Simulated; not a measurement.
Start from Te (space group P3_121, No. 152; a = 4.521 Å, c = 5.954 Å; made of chains). Axes: x lies along a and z along c of the hexagonal cell.

(Cell as relaxed with PBE.)

Levels (PAW): PBE (420 eV, no spin-orbit coupling); r2SCAN (500 eV, scalar-relativistic without spin-orbit coupling).

Each level relaxes its own structure.

```tsv
base	PBE	r2SCAN
volume per atom	35.13 Å³	36.44 Å³
lattice parameter a	4.521 Å	4.624 Å
band gap	0.23 eV	0.55 eV
```

Now apply this change: tensor shear ε_xz = −2.17 % (engineering shear γ = -0.0434), atoms relaxed at fixed cell.

```tsv
quantity	PBE	r2SCAN
shortest interatomic distance	2.881 Å	[?]
stress (xx, yy, zz, yz, xz, xy; compression positive)	(0.20, 0.07, 0.16, 0.13, 1.22, 0.44) GPa	[?]
largest internal atomic displacement	0.040 Å	[?]
energy relative to the base (free energy F)	+5.9 meV/atom	[?]
```

Problem. Predict the r2SCAN column.

Solution. 
- shortest interatomic distance, r2SCAN: 2.821 Å
- stress (xx, yy, zz, yz, xz, xy; compression positive), r2SCAN: (0.14, 0.05, 0.10, 0.10, 1.00, 0.35) GPa
- largest internal atomic displacement, r2SCAN: 0.039 Å
- energy relative to the base (free energy F), r2SCAN: +4.9 meV/atom

PBE's shortest interatomic distance lies 0.0607 Å above r2SCAN's (2.2 %); PBE's energy relative to the base lies 1.0 meV/atom above r2SCAN's. Neither level is exact; r2SCAN is the comparison here, not a measurement.

With Te present, leaving out spin-orbit coupling can change the band edges. The cells carry an imposed strain or load. Whether these cells are dynamically stable was not tested. No dispersion term is included, though the crystal is made of layers, chains or molecules, so its spacings can come out too wide. The zero or small gap of Te can change with the level of theory.
